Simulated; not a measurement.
Defect calculation: Li_Ca in rock-salt CaO

Computed with PBE, PAW (plane waves to 420 eV). The supercell holds 64 host sites (2×2×2 repeats of the unit cell), with a 2×2×2 shifted k-point sampling for the final energies. Site at the start: the Ca site. Charged cells carry a point-charge image correction with potential alignment at far atoms. Dielectric constants: PBE linear response of the host. Host gap at this level: 3.66 eV. A cell of this size leaves errors of a few tenths of an eV. PBE underestimates the host's gap, which shifts levels and can delocalise carriers. Spin–orbit coupling is left out. Each state is the lowest found from its start.

Formation energies E_f are given with the Fermi level at the valence-band maximum. Chemical conditions: Ca-rich (Δμ(Ca) = 0.00 eV, Δμ(Li) = -0.031 eV, bounded by Li2Ca (P6_3/mmc); only phases computed here count, gases as isolated molecules at 0 K); O-rich (Δμ(Ca) = -5.89 eV, Δμ(Li) = -2.82 eV, bounded by Li2O2 (P6_3/mmc); only phases computed here count, gases as isolated molecules at 0 K). Reference phases: Ca: fcc Ca, Li: bcc Li.

```json
[
 {"charge": "+1†", "moment (μB)": "not spin-polarised", "point group": "–", "largest move off a lattice site (Å)": "0.22", "image correction with alignment (eV)": "-0.21", "E_f, Ca-rich (eV)": "–", "E_f, O-rich (eV)": "–"},
 {"charge": "0*", "moment (μB)": "1.0", "point group": "–", "largest move off a lattice site (Å)": "0.24", "image correction with alignment (eV)": "–", "E_f, Ca-rich (eV)": "–", "E_f, O-rich (eV)": "–"},
 {"charge": "−1", "moment (μB)": "not spin-polarised", "point group": "near C3v", "largest move off a lattice site (Å)": "0.22", "image correction with alignment (eV)": "0.34", "E_f, Ca-rich (eV)": "4.18", "E_f, O-rich (eV)": "1.08"}
]
```

* At this level the carrier isn't localised at the defect: at charge 0 holes occupy the valence band. Such a state is shallow or no state of the defect, and this cell gives it no level.

† Not settled in this cell, so no level is given: charge +1: a level filled in part, carriers not clearly localised, level within 0.1 eV of a band edge or past it.

Point groups are those of the whole cell at tolerances of 0.03 and 0.1 Å ("near" where only the looser one holds); none is given for unsettled states.

All states together cost very roughly 80 core-minutes.
